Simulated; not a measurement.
# Li, point defects

Start from a 12-atom supercell of Li in the bcc (W type) structure (space group Im-3m, No. 229; a = 3.477 Å) at its relaxed geometry.

One neutral defect a cell, atoms relaxed at fixed cell.

Method: r2SCAN, no spin-orbit coupling.

| change | pressure | largest displacement of a host atom from its site in the perfect cell |
|---|---|---|
| perfect supercell | 0.0 GPa | – |
| H interstitial (started 1.83 Å from the nearest host atom) | -0.4 GPa | 0.40 Å |
| Li interstitial (started 1.76 Å from the nearest host atom) | 1.3 GPa | 1.02 Å |
| Na on a Li site | [?] | [?] |
| Li interstitial (started 1.83 Å from the nearest host atom), symmetric start | 1.3 GPa | 1.18 Å |
| Rb on a Li site, symmetric start | 2.6 GPa | 0.28 Å |

Task: What belongs in the blanks?

Result: 
- Na on a Li site, pressure: 0.9 GPa
- Na on a Li site, largest displacement of a host atom from its site in the perfect cell: 0.11 Å

The cell is small, so the values are those of an ordered compound at a high defect concentration; dilute-limit values will differ. Defects with a symmetric start kept the site's symmetry and may sit on a saddle; the others started slightly shaken. All final runs are without spin polarisation.
